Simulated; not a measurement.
Start from HgTe in the zinc blende structure (space group F-43m, No. 216; a = 6.651 Å). Axes: x, y, z lie along the cube axes.

The values are results of Kohn–Sham DFT with the PBE functional, run with PAW and 420 eV plane waves, no spin-orbit coupling, not measurements.

For the base:

The band gap comes out as zero and the shortest interatomic distance is 2.880 Å.

Perturbation: a free-standing slab of 1 layer (2 atoms, 2 a layer) is cut normal to [110], with 15 Å of vacuum and the in-plane cell held at bulk.

Estimate the effect on the band gap, gap character and shortest interatomic distance.

The band gap changes from zero to 1.21 eV; the gap character amounts to direct at U; the shortest interatomic distance shrinks by 0.2515 Å (2.880 Å → 2.628 Å).

Spin-orbit coupling, missing from the scalar runs, can matter with Hg and Te. Stability against distortions was not tested. All final runs are without spin polarisation. The zero or small gap of HgTe can change with the level of theory. k-point labels follow each cell's own Brillouin zone.
